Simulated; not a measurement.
```
CELL_PARAMETERS angstrom
      0.00000     2.15617     2.27470
      2.15617     0.00000     2.27470
      2.15617     2.15617     0.00000
ATOMIC_POSITIONS crystal
  Si 0.00000 0.00000 0.00000
  C  0.25000 0.25000 0.25000
```

The numbers are results of PBE with spin-orbit coupling, rigid bands (plane waves, PAW), not measurements. Condition of this run: uniaxial stress along [001] of -15 GPa (compression positive) (the target of the relaxation). Cell: cell and atoms relaxed with PBEsol, then loaded as said.

Question: What conductivity effective mass do dilute holes have at 300 K?

Answer: 0.51 (x), 0.51 (y), 0.70 (z) mₑ.

Question: What conductivity effective mass do dilute electrons have at 300 K?

Answer: 0.34 (x), 0.34 (y), 0.25 (z) mₑ.

Question: And the band gap?

Answer: 1.10 eV at this level; semilocal functionals usually fall short of the measured gap.

Rigid bands, one relaxation time for all states, no polarons. Geometry: cell and atoms relaxed with PBEsol.
